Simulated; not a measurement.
Take PbI2 in the CdI2 type structure (space group P-3m1, No. 164; a = 4.4389 Å, c = 6.7413 Å; layered) as the base.

Perturbation: the layers are restacked (one layer a cell, next layer shifted by a/√3 one way, start R-3m; a/√3 is a third of the long diagonal of a hexagonal layer's cell, and shifts in brackets are in units of the in-plane vectors) and relaxed.

Levels (PAW): PBEsol-D3(BJ) (420 eV, no SOC); r2SCAN (500 eV, spin-orbit coupling left out); HSE06 (420 eV, no spin-orbit coupling).

At the geometry relaxed with PBEsol-D3(BJ), these levels gave the following band gaps, in shuffled order: (a) 2.46 eV, (b) 1.94 eV, (c) 2.72 eV.

### Question
Match each gap to its level.

### Answer
(a) r2SCAN; (b) PBEsol-D3(BJ); (c) HSE06.

Single points use the geometry relaxed with PBEsol-D3(BJ). The hybrid gap comes from the SCF mesh plus the semilocal run's edge points and a few special points and is an upper bound. With I and Pb present, leaving out spin-orbit coupling can change the band edges. No phonon test of stability was made.
